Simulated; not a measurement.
Effect of isotropic strain −2.72 % on Cu3Au

Start from Cu₃Au in the Cu3Au type structure (space group Pm-3m, No. 221; a = 3.7346 Å; relaxed with 0.1 eV smearing).

It is then changed as follows: an isotropic linear strain of −2.72 %; the atoms relax in the strained cell.

Computed with r2SCAN, no spin-orbit coupling. k-mesh 16×16×16 (Γ-centred); smearing 0.1 eV (Fermi–Dirac).

Volume per atom: 11.99 Å³ (base 13.02 Å³)
Space group: Pm-3m (No. 221) (base Pm-3m (No. 221))
Shortest interatomic distance: 2.569 Å (base 2.641 Å)
Energy relative to the base (free energy F): +49 meV/atom
Pressure: 16.6 GPa (base 0.0 GPa)
Band gap: zero (base zero)

Final structure:

```
CELL_PARAMETERS angstrom
      3.63303     0.00000     0.00000
      0.00000     3.63303     0.00000
      0.00000     0.00000     3.63303
ATOMIC_POSITIONS crystal
  Cu 0.00000 0.50000 0.50000
  Cu 0.50000 0.50000 0.00000
  Cu 0.50000 0.00000 0.50000
  Au 0.00000 0.00000 0.00000
```

Whether these cells are dynamically stable was not tested. All final runs are without spin polarisation.
